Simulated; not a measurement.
## Several settings converged on the (111) slab of CdF2 (cut from a parent of space group no. 225; 9 atoms in the cell)

```
CELL_PARAMETERS angstrom
      3.79987     0.00000     0.00000
      1.89994     3.29079     0.00000
      0.00000     0.00000    21.75650
ATOMIC_POSITIONS crystal
  Cd 0.00000 0.00000 0.35739
  Cd 0.33333 0.33333 0.50000
  Cd 0.66667 0.66667 0.64260
  F  0.66667 0.66667 0.32174
  F  0.33333 0.33333 0.39305
  F  0.00000 0.00000 0.46435
  F  0.66667 0.66667 0.53565
  F  0.33333 0.33333 0.60695
  F  0.00000 0.00000 0.67826
```

Base method: PBEsol, default PAW files made with PBE (plane waves).

Base settings: basis.ecutwfc = 420 eV; kpoints.mp_grid.grid = 7 7 1; hamiltonian.xc = pbesol; hamiltonian.pseudopotentials = {kind: paw} (the program's default PAW files); scf.occupations.method = fermi_dirac; scf.occupations.width = 0.02 eV.

The count of work is k-points × plane waves × bands × iterations; it is no time. 

**The vacuum**

The mesh stays at the base's, so the ladder's end is converged at best in this setting alone.

Only quantities that move along the ladder and can be compared are tabulated.

| vacuum between outermost atoms (Å) | free energy less the last step's (meV/atom) | largest difference of a force vector from the last step's (eV/Å) | gap on the mesh (eV) | count of work / last |
|---|---|---|---|---|
| 3.0 | -6.84 | 0.067 | 2.997 | 0.32 |
| 4.0 | -1.10 | 0.010 | 3.120 | 0.35 |
| 5.0 | -0.20 | 0.001 | 3.179 | 0.33 |
| 6.0 | 0.03 | 0.000 | 3.203 | 0.41 |
| 7.0 | -0.03 | 0.000 | 3.213 | 0.39 |
| 8.0 | -0.04 | 0.000 | 3.216 | 0.42 |
| 10.0 | -0.02 | 0.000 | 3.217 | 0.48 |
| 12.0 | 0.00 | 0.000 | 3.217 | 0.52 |
| 14.0 | 0.01 | 0.000 | 3.218 | 0.58 |
| 17.0 | 0.02 | 0.000 | 3.218 | 0.66 |
| 20.0 | 0.00 | 0.000 | 3.218 | 0.74 |
| 25.0 | 0.00 | 0.000 | 3.218 | 0.86 |
| 30.0 | 0.00 | 0.000 | 3.218 | 1.0 |

Smallest vacuum between outermost atoms (Å) that holds the free energy within 5 meV/atom of the last step, with all finer ones: 4.0, at 0.35 of the last step's count of work; the step before is off by 6.8 meV/atom.

Smallest vacuum between outermost atoms (Å) that holds the gap on the mesh within 0.05 eV of the last step, with all finer ones: 5.0, at 0.33 of the last step's count of work; the step before is off by 0.097 eV.

Smallest vacuum between outermost atoms (Å) that holds the forces within 0.005 eV/Å of the last step, with all finer ones: 5.0, at 0.33 of the last step's count of work; the step before is off by 0.010 eV/Å.

**The plane-wave cutoff**

The mesh stays at the base's, so the ladder's end is converged at best in this setting alone.

Only quantities that move along the ladder and can be compared are tabulated.

```tsv
basis.ecutwfc	free energy less the last step's (meV/atom)	largest difference of a force vector from the last step's (eV/Å)	gap on the mesh (eV)	count of work / last
210 eV	8291.13	0.360	3.090	0.14
250 eV	2452.00	0.250	3.306	0.18
295 eV	578.36	0.061	3.216	0.24
355 eV	70.16	0.002	3.215	0.31
420 eV	5.40	0.001	3.218	0.36
505 eV	1.31	0.000	3.218	0.46
630 eV	0.66	0.000	3.217	0.66
840 eV	0.00	0.000	3.218	1.0
```

Coarsest basis.ecutwfc that holds the forces within 0.005 eV/Å of the last step, with all finer ones: 355 eV, at 0.31 of the last step's count of work; the step before is off by 0.061 eV/Å.

Coarsest basis.ecutwfc that holds the free energy within 5 meV/atom of the last step, with all finer ones: 505 eV; the step before is off by 5.4 meV/atom.

Coarsest basis.ecutwfc that holds the gap on the mesh within 0.05 eV of the last step, with all finer ones: 295 eV, at 0.24 of the last step's count of work; the step before is off by 0.088 eV.

**The depth of the relaxed slab**

On a (111) slab of CdF2 (cut from a parent of space group no. 225; 3 atoms in the cell), and deeper slabs.

In this ladder: relax = atoms; relax.f_tol = 0.02 eV/Å.

The mesh stays at the base's, so the ladder's end is converged at best in this setting alone.

Only quantities that move along the ladder and can be compared are tabulated.

| atoms | gap on the mesh (eV) | relaxation steps |
|---|---|---|
| 3 | 3.429 | 2 |
| 6 | 3.287 | 3 |
| 12 | 3.156 | 2 |
| 15 | 3.123 | 2 |

Of the sizes in this table, the smallest that holds the gap on the mesh within 0.1 eV of the last step is 12 atoms; 6 atoms are off by 0.16 eV. A relaxed slab of 9 atoms is not in the table, and may do as well. The gap still falls at the last step, so it is not yet converged with depth.

On the base run: the starting cell has typed, rounded lattice constants, without a prior relaxation at this level. The slab is cut from that crystal, and its faces are unrelaxed. Its lattice was rescaled by up to half a per cent. Spin polarisation is off, though cut faces can carry moments; a gap of a slab can lie between surface states.

Left out of this page: 1 run of the series outside the window shown, repeating another row's setting, or not comparable.

Keys are those of the program.
